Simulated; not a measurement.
Defect calculation: P vacancy (V_P) in zinc-blende InP

These are PBE, PAW (plane waves to 420 eV) values and carry that method's errors. A supercell of 64 sites (2×2×2 repeats of a cell of 8 atoms) was used; the energies come from a 2×2×2 shifted sampling of its zone. Site at the start: the P site. Energies of charged states are corrected for periodic images (point charge plus alignment at distant sites). Dielectric constants: PBE linear response of the host. Host gap at this level: 0.44 eV. These values are not converged in cell size to better than tenths of an eV. PBE underestimates the host's gap, which shifts levels and can delocalise carriers. Spin–orbit coupling is left out, which matters for these heavy elements. Each state is the lowest found from its start.

Formation energies E_f are given with the Fermi level at the valence-band maximum. Chemical conditions: In-rich (Δμ(P) = -0.49 eV; only phases computed here count, gases as isolated molecules at 0 K); P-rich (Δμ(P) = 0.00 eV; only phases computed here count, gases as isolated molecules at 0 K). Reference phases: P: black phosphorus.

Charges with a result: +3, +2, +1, 0, −1. Others weren't obtained, and one of them could lie lower, also by skipping a charge.

```tsv
charge	moment (μB)	largest move off a lattice site (Å)	image correction with alignment (eV)	E_f, In-rich (eV)	E_f, P-rich (eV)
+3†	not spin-polarised	0.55	0.52	–	–
+2†	1.0	0.28	0.13	–	–
+1	not spin-polarised	0.41	-0.04	1.43	1.91
0†	fractional	0.33	0.00	2.10	2.59
−1†	not spin-polarised	0.50	0.23	–	–
```

† Not settled in this cell, so no level is given: charge +3: no spin-polarised start tried; charge +2: carriers not clearly localised, level within 0.1 eV of a band edge or past it; charge 0: fractional moment, a level filled in part, carriers not clearly localised, level within 0.1 eV of a band edge or past it; charge −1: level within 0.1 eV of a band edge or past it.

Starting moments that weren't kept: charge 0 began with 1 μB and ended with 0.5.

Flagged in the runs: a strain field that reaches the edge of the cell.

All states together cost about 10 core-hours (a rough figure).
